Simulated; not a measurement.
The reference is HgTe in the zinc blende structure (space group F-43m, No. 216; a = 6.573 Å). Axes: x, y, z lie along the cube axes.

Calculations: plane-wave PAW DFT at the r2SCAN level (unnamed code 500 eV), scalar-relativistic without spin-orbit coupling.

Base values:

| Quantity | Result |
|---|---|
| Pressure | 0.0 GPa |
| Shortest interatomic distance | 2.846 Å |

It is then changed as follows: tensor shear ε_xy = +0.57 % (engineering shear γ = 0.0114); the atoms relax in the strained cell.

Q: How does this affect the pressure, valley order and shortest interatomic distance?

A: The pressure (mean of the normal stresses, compression positive) remains 0.0 GPa; the valley order (the lowest conduction-band minima on the path, energy above the VBM, named in the base's zone) amounts to Γ 0.01 eV; L along [1-11] 0.90 eV; L along [11-1] 0.99 eV; the shortest interatomic distance stays essentially unchanged (2.846 Å against 2.844 Å).

Spin-orbit coupling, missing from the scalar runs, can matter with Hg and Te. No phonon test of stability was made. The final runs are not spin-polarised.
